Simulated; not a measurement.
(Si)7/(AlAs)7 zinc blende (110) superlattice on Si

A (110) superlattice of 7 layers of Si and 7 of AlAs (both in the zinc blende type), in-plane lattice that of Si; the cell holds Si14Al7As7. Offsets are the edge of AlAs less that of Si.

Values marked by level come from PBE (plane waves to 420 eV, PAW); HSE06 (plane waves to 420 eV, PAW). Geometries and values that name no level are of the first. No spin–orbit coupling; PBE gaps are too small against experiment. Its k-point mesh 6×5×1, Fermi–Dirac width 0.01 eV. HSE06 ran on meshes of its own (4×3×1, 5×4×5); its edges and gaps are taken over the mesh and over extra points off it, mostly where PBE has its edges.

- period = 28.21 Å
- in-plane lattice vector = 3.869 Å
- strain of bulk AlAs held on this lattice, in plane and along the normal = -4.49 and -4.56 %, then +3.21 %
- PBE gap of the superlattice over the mesh and listed points off it = 0.60 eV
- HSE06 gap of the superlattice over the mesh and listed points off it = 1.19 eV
- valence offset, AlAs less Si (PBE) = -0.21 eV
- conduction offset, AlAs less Si (PBE) = -0.13 eV
- alignment (PBE) = type II (staggered)
- valence offset, AlAs less Si (HSE06 edges on the PBE line-up) = -0.31 eV
- conduction offset, AlAs less Si (HSE06 edges on the PBE line-up) = -0.18 eV
- alignment (HSE06 edges on the PBE line-up) = type II (staggered)
- valence offset with the HSE06 line-up = -0.27 eV
- conduction offset with the HSE06 line-up = -0.14 eV

```
CELL_PARAMETERS angstrom
      3.86904     0.00000     0.00000
      0.00000     5.46735     0.00000
      0.00000     0.00000    28.20804
ATOMIC_POSITIONS crystal
  Si 0.00000 0.99206 0.00184
  Si 0.50000 0.23672 0.00047
  Si 0.50000 0.48113 0.06929
  Si 0.00000 0.72948 0.06864
  Si 0.00000 0.98208 0.13721
  Si 0.50000 0.23173 0.13761
  Si 0.50000 0.48169 0.20596
  Si 0.00000 0.73156 0.20596
  Si 0.00000 0.98208 0.27471
  Si 0.50000 0.23173 0.27432
  Si 0.50000 0.48113 0.34263
  Si 0.00000 0.72948 0.34329
  Si 0.00000 0.99206 0.41009
  Si 0.50000 0.23672 0.41145
  Al 0.50000 0.49716 0.48197
  As 0.00000 0.76778 0.48330
  Al 0.00000 0.01363 0.55727
  As 0.50000 0.27755 0.55808
  Al 0.50000 0.51293 0.63206
  As 0.00000 0.77668 0.63158
  Al 0.00000 0.01263 0.70596
  As 0.50000 0.27624 0.70596
  Al 0.50000 0.51293 0.77987
  As 0.00000 0.77668 0.78035
  Al 0.00000 0.01363 0.85466
  As 0.50000 0.27755 0.85385
  Al 0.50000 0.49716 0.92996
  As 0.00000 0.76778 0.92863
```
